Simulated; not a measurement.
MgO (R-3m), r2SCAN, rigid bands run with an electronic-structure code: Condition of this run: uniaxial stress along [111] of -1 GPa (compression positive) (the target of the relaxation). band gap 5.65 eV, N_c = 5.66e18 cm⁻³ and N_v = 2.29e20 cm⁻³ at 300 K, conductivity masses of 0.373 mₑ (electrons) and 2.27 mₑ (holes). Take k_BT = 0.02585 eV.

Problem. A film of it is 2 nm thick. Estimate the confinement energies in an infinite well.

Solution. ħ²π²/(2m t²) = 0.376 eV·nm²/(m/mₑ × t²) gives 252 meV for electrons and 41.4 meV for holes, so the gap would widen to about 5.94 eV. Finite barriers and nonparabolic bands lower this, and with several valleys or bands the heaviest mass along the normal sets the lowest level, not this average.

Problem. Find the intrinsic carrier density and the intrinsic Fermi level.

Solution. n_i = √(N_c N_v) exp(−E_g/2k_BT) = 3.60e19 × exp(−109.28) = 1.3e-28 cm⁻³. The level lies (k_BT/2) ln(N_v/N_c) = 48 meV from mid-gap (positive towards the conduction band). Each 0.1 eV added to the gap lowers n_i by a factor of 6.9.

Problem. What thermal injection velocity √(2k_BT/πm) limits a ballistic channel?

Solution. 8.81e6 cm/s for electrons and 3.57e6 cm/s for holes, a ratio of √(m_h/m_e) = 2.47, for dilute carriers.

Rigid, parabolic bands with the computed gap; masses take one relaxation time for all states. Spin-orbit coupling is left out.
